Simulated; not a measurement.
A self-consistent single point of Si3N4 (P6_3/m, 14 atoms in the cell) with the unnamed code.

Method of the run: LDA (PW92), PAW files made with PBE (plane waves; the unnamed code).

```xyz
14
Lattice="7.7308 0.0000 0.0000 -3.8654 6.6950 0.0000 0.0000 0.0000 2.9534" Properties=species:S:1:pos:R:3 pbc="T T T"
Si    -1.4023     5.5231     2.2151
Si     5.2677     1.1720     0.7384
Si     2.2465     1.5471     0.7384
Si     1.6189     5.1480     2.2151
Si    -0.2166     2.7191     2.2151
Si     4.0820     3.9760     0.7384
N      0.0000     4.4634     2.2151
N      3.8654     2.2317     0.7384
N      4.9034     4.4847     2.2151
N     -1.0380     2.2104     0.7384
N     -1.4322     6.4888     0.7384
N      5.2976     0.2063     2.2151
N      1.3953     2.0041     2.2151
N      2.4701     4.6910     0.7384
```

Reference input (self-consistent single point, DFT, PBE, plane waves, PAW files): basis.ecutwfc = 420 eV; kpoints.mp_grid.grid = 3 3 6; hamiltonian.xc = pbe; hamiltonian.pseudopotentials = {kind: paw} (the program's default PAW files); scf.occupations.method = fixed. This run's input differs from it in these lines:

Unnamed-code input:
```diff
@@ -26,3 +26,3 @@
 hamiltonian:
-  xc: pbe
+  xc: lda
   pseudopotentials: { paw: { folder: ./paw }, kind: paw }
```

Output (repeated stretches shortened):

```
SCF iter   1: F=—  HF=-6670.836673 eV  |F-HF|=—  |Δ(HF+E_count)|=         —  Δρ=1.43e-1  dr2=3.31e1  ethr=3.10e-3  ⟨swp⟩=5.0  Hψ=2177  notcnv=0  defer=121
all-band conjugate gradients solve this SCF's bands
preconditioner: auto → Resta (q_TF=auto, 2.360 Å⁻¹)
SCF iter   2: F=—  HF=-6660.804598 eV  |F-HF|=—  |Δ(HF+E_count)|=    1.00e1  Δρ=4.67e-2  dr2=1.76e0  ethr=3.10e-3  ⟨swp⟩=3.8  Hψ=1481  notcnv=0  defer=117
   [... lines left out ...]
SCF iter   6: F=—  HF=-6660.288252 eV  |F-HF|=—  |Δ(HF+E_count)|=   5.50e-4  Δρ=2.78e-4  dr2=1.27e-4  ethr=4.48e-6  ⟨swp⟩=2.0  Hψ=831  notcnv=0  defer=139
SCF iter   7: F=—  HF=-6660.288262 eV  |F-HF|=—  |Δ(HF+E_count)|=   1.08e-5  Δρ=5.93e-5  dr2=1.07e-5  ethr=1.98e-7  ⟨swp⟩=2.1  Hψ=787  notcnv=0  defer=127
SCF iter   8: F=—  HF=-6660.288276 eV  |F-HF|=—  |Δ(HF+E_count)|=   1.38e-5  Δρ=1.07e-5  dr2=2.15e-7  ethr=1.67e-8  ⟨swp⟩=2.3  Hψ=788  notcnv=0  defer=100
SCF iter   9: F=-6660.288276 eV  HF=-6660.288276 eV  |F-HF|=5.15e-10  |Δ(HF+E_count)|=   1.22e-7  Δρ=1.47e-6  dr2=3.51e-9  ethr=1.56e-10  ⟨swp⟩=16.8  Hψ=3578  notcnv=0
SCF 1 converged in 9 iterations: F = -6660.288276 eV  dr2 = 3.51e-9
Free energy (F): -6660.288276 eV
Internal energy: -6660.288276 eV  (E = F + TS)
E sigma→0 (E₀):  -6660.288276 eV
Fermi energy:    7.434490 eV
--- Forces (eV/Å), atoms counted from 1 ---
  atom   1  Si     0.00909092    -0.04616304     0.00000000
  atom   2  Si    -0.00909092     0.04616304    -0.00000000
  atom   3  Si     0.04452383    -0.01520855     0.00000000
  atom   4  Si    -0.04452383     0.01520855    -0.00000000
  atom   5  Si     0.03543291     0.03095449    -0.00000000
  atom   6  Si    -0.03543291    -0.03095449     0.00000000
  atom   7  N      0.00000000     0.00000000     0.00000000
  atom   8  N     -0.00000000    -0.00000000    -0.00000000
  atom   9  N     -0.06095346    -0.03339318     0.00000000
   [... lines left out ...]
  atom  14  N     -0.05939607     0.03609065     0.00000000
--- Stress (GPa, compression-positive) ---
      -13.839369      -0.000000      -0.000000
        0.000000     -13.839369       0.000000
       -0.000000       0.000000     -15.041636
  P = ⅓ Tr σ = -14.2401 GPa (-142.401 kbar)
  The stress holds the Pulay correction. Without it, at fixed plane waves, as pw.x and ABINIT print it: P = -14.5782 GPa
```

The run converged in 9 iterations. Against the reference run the pressure goes from -6.13 to -14.24 GPa, the largest force goes from 0.055 to 0.070 eV/Å and the gap on the mesh goes from 4.137 to 3.968 eV.

The starting cell comes from a database of computed structures (which also holds hypothetical and non-ambient phases and stackings), without a prior relaxation at this level. Its lattice was rescaled by a random factor within 2.5 % of one. With a pressure of about -14 GPa the cell is away from its equilibrium volume at this level. The unnamed code's pressure includes its estimate of the finite-basis (Pulay) stress.
